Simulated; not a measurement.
## ZnInGaO4 (space group R3m, No. 160)

```yaml
crystal:
  lattice:
    - [1.65751, 0.95696, 8.58477]
    - [-1.65751, 0.95696, 8.58477]
    - [0.00000, -1.91393, 8.58477]
  atoms:
    - { symbol: In, position: [0.99705, 0.99705, 0.99705] }
    - { symbol: Ga, position: [0.21287, 0.21287, 0.21287] }
    - { symbol: Zn, position: [0.78131, 0.78131, 0.78131] }
    - { symbol: O, position: [0.13628, 0.13628, 0.13628] }
    - { symbol: O, position: [0.87884, 0.87884, 0.87884] }
    - { symbol: O, position: [0.28876, 0.28876, 0.28876] }
    - { symbol: O, position: [0.70489, 0.70489, 0.70489] }
```

The cell is an ordered model with Ga and Zn in separate layers; in real InGaZnO4 they share one site at random (average space group R-3m). The values are results of plane-wave PAW DFT at the PBEsol level (unnamed code 420 eV), scalar-relativistic without spin-orbit coupling, earlier PAW set, not measurements. Settings: 12×12×12 k-points, 0.05 eV Fermi–Dirac smearing.

| Quantity | Result |
|---|---|
| Volume per atom | 11.67 Å³ |
| Density | 6.38 g/cm³ |
| Band gap | 1.17 eV, direct at Γ |
| Electron mass | 0.18 mₑ along c, 0.19 mₑ across |
| Lowest conduction-band minima above the VBM | Γ 1.17 eV |
| Total energy | -2113.523 eV/atom (σ→0; compares only within this code and set-up) |

Masses are band curvatures over ±0.01 Å⁻¹ around the edge. Whether these cells are dynamically stable was not tested.
